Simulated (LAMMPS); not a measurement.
LAMMPS 22 Jul 2025, classical MD, SNAP (Si_Zuo_JPCA2020.snapcoeff): Si, 4096 atoms.

| Property | Value |
|---|---|
| potential | SNAP, Si_Zuo_JPCA2020.snapcoeff Si_Zuo_JPCA2020.snapparam |
| copies of the repeat unit | 8×8×8 |
| shape (slab and sphere leave vacuum in the box) | bulk |
| temperature | 800 K |
| neighbor skin | 2 Å |
| neigh_modify | every 1 delay 0 check yes |
| thermo | 10 |
| newton | on (default) |
| atom_modify sort (bins of 2 Å where set) | 1000 (default) |
| comm_style | brick (default) |
| box | 43.4 × 43.4 × 43.4 Å |
| start | generated diamond lattice, warmed in an untimed run |
| compared values | energy and forces of the first step, drift over the run |

It runs on a single node (Arm Neoverse V2, 96 cores on 1 socket, no SMT, 1 L3 cache group).

Each time is the median wall time of two to five repeats, run one at a time on the otherwise empty machine; start-up is included. Unless noted, each process is bound to its own block of adjacent cores. Build: PyPI wheel: MPICH, OPENMP and OPT packages. Other compilers and libraries give other times. Scratch files lie in a memory file system. A preparatory run goes ahead and isn't timed.

First run (48 ranks, task = MD, nve, steps = 100, timestep = 1 fs):

```
Loop time of 1.63413 on 48 procs for 100 steps with 4096 atoms

Performance: 5.287 ns/day, 4.539 hours/ns, 61.195 timesteps/s, 250.653 katom-step/s
95.3% CPU use with 48 MPI tasks x 1 OpenMP threads

MPI task timing breakdown:
Section |  min time  |  avg time  |  max time  |%varavg| %total
---------------------------------------------------------------
Pair    | 1.4237     | 1.5099     | 1.6303     |   4.3 | 92.40
Neigh   | 0          | 0          | 0          |   0.0 |  0.00
Comm    | 0.0030753  | 0.11546    | 0.20913    |  16.2 |  7.07
Output  | 0.00015777 | 0.0012099  | 0.0058369  |   4.6 |  0.07
Modify  | 7.5042e-05 | 8.3231e-05 | 9.555e-05  |   0.0 |  0.01
Other   |            | 0.007483   |            |       |  0.46

Nlocal:        85.3333 ave          93 max          80 min
Histogram: 7 3 3 14 4 5 5 3 2 2
Nghost:        819.333 ave         839 max         802 min
Histogram: 3 1 6 6 10 11 5 4 1 1
Neighs:              0 ave           0 max           0 min
Histogram: 48 0 0 0 0 0 0 0 0 0
FullNghs:         6064 ave        6630 max        5657 min
Histogram: 4 7 5 11 4 5 3 4 3 2

Total # of neighbors = 291072
Ave neighs/atom = 71.0625
Neighbor list builds = 0
Dangerous builds = 0
```

Second run:

```
Loop time of 0.817612 on 48 procs for 50 steps with 4096 atoms

Performance: 10.567 ns/day, 2.271 hours/ns, 61.154 timesteps/s, 250.486 katom-step/s
95.2% CPU use with 48 MPI tasks x 1 OpenMP threads

MPI task timing breakdown:
Section |  min time  |  avg time  |  max time  |%varavg| %total
---------------------------------------------------------------
Pair    | 0.71224    | 0.75545    | 0.8157     |   3.0 | 92.40
Neigh   | 0          | 0          | 0          |   0.0 |  0.00
Comm    | 0.0015278  | 0.057717   | 0.10471    |  11.4 |  7.06
Output  | 7.8544e-05 | 0.00061143 | 0.0029361  |   0.0 |  0.07
Modify  | 3.8875e-05 | 4.2705e-05 | 4.9613e-05 |   0.0 |  0.01
Other   |            | 0.003794   |            |       |  0.46

Nlocal:        85.3333 ave          93 max          80 min
Histogram: 7 3 3 14 4 5 5 3 2 2
Nghost:        819.333 ave         839 max         802 min
Histogram: 3 1 6 6 10 11 5 4 1 1
Neighs:              0 ave           0 max           0 min
Histogram: 48 0 0 0 0 0 0 0 0 0
FullNghs:         6064 ave        6630 max        5657 min
Histogram: 4 7 5 11 4 5 3 4 3 2

Total # of neighbors = 291072
Ave neighs/atom = 71.0625
Neighbor list builds = 0
Dangerous builds = 0
```

Task: Both blocks come from the same system on the same machine. Read off the step counts and the ns/day in the logs: which change was made from the first run to the second?
A) steps = 20, timestep = 5 fs
B) steps = 200, timestep = 0.5 fs
C) steps = 50, timestep = 2 fs
D) task = MD, nvt

Result: C, steps = 50, timestep = 2 fs. The largest move is in pair forces (Pair): 1.5 s to 0.76 s. The steps go from 100 to 50. The other changes gave 3.5 s (steps = 200, timestep = 0.5 fs), 0.54 s (steps = 20, timestep = 5 fs), 1.8 s (task = MD, nvt), against 1.0 s here and 1.8 s at first.
